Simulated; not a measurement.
Zn on a cation site across 4 hosts. Method: PBE, PAW (plane waves to 420 eV). Charged cells are image-corrected; levels hold to tenths of an eV, spin–orbit coupling is left out, only levels at least 0.1 eV inside the gap count (those within 0.2 eV of an edge may still be shallow), and each defect is the lowest state found from one start.

```tsv
host	site at the start	sites, k-points	gap (eV)	localised charge states	levels above the VBM (eV)
wurtzite GaN	the Ga site	96, 2×2×2 shifted	1.71	−1	none; −1 throughout
rock-salt LiF	the Li site	64, 2×2×2 shifted	8.83	+1, 0, −1	(+1/−1) 6.24
zinc-blende BAs	the B site	64, 2×2×2 shifted	1.20	−1	none; −1 throughout
rock-salt MgO	the Mg site	64, 2×2×2 shifted	4.46	0	none; 0 throughout
```

The lowest level as a share of the gap: rock-salt LiF: 6.24 / 8.83 = 0.71. No level between localised states in wurtzite GaN, zinc-blende BAs, rock-salt MgO. In GaN and BAs this doesn't mean that Zn is inactive: the neutral cell's hole sits in the valence band, so Zn is a shallow acceptor there in PBE, which tends to spread holes out too far. Such band-like states are left out of the table, and the acceptor levels can't be read from it.
